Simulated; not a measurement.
Surface: Cu(111), 3x3 cell, 3 layers, lowest layer fixed; cell 7.6 x 7.6 Å at 60°; about 4 Å thick over the host's atoms, 9 atoms held. Level of theory: PBE-D3(BJ) (plane waves to 420 eV, PAW). k mesh 4 x 4 x 1. The slab states were run without spin polarisation. No Hubbard U. Slab thickness, cell and mesh are as stated and are not converged limits. Energies are static: no zero-point or thermal part. Each state was relaxed from one prepared geometry.

One SiH3 a cell is brought to Cu(111). Relaxed result near the molecule:

```
atom    x (Å)  y (Å)  z (Å)
------  -----  -----  -----
Cu(0)   3.782  6.551  5.175
Cu(6)   2.525  4.368  5.172
Cu(15)  5.038  4.369  5.170
Si(a0)  3.790  5.094  7.196
H(a1)   4.988  4.420  7.803
H(a2)   2.587  4.423  7.796
H(a3)   3.790  6.499  7.737
```

**Question.** What is the adsorption energy against the free SiH3 and the slab before, and how much of it is dispersion?

**Answer.** -2.54 eV (negative: bound); the D3 term gives -0.57 eV of it, the free SiH3 being spin-polarised. Bonds to the surface: Cu(0)-Si(a0) 2.49 Å, Cu(6)-Si(a0) 2.49 Å, Cu(15)-Si(a0) 2.49 Å.
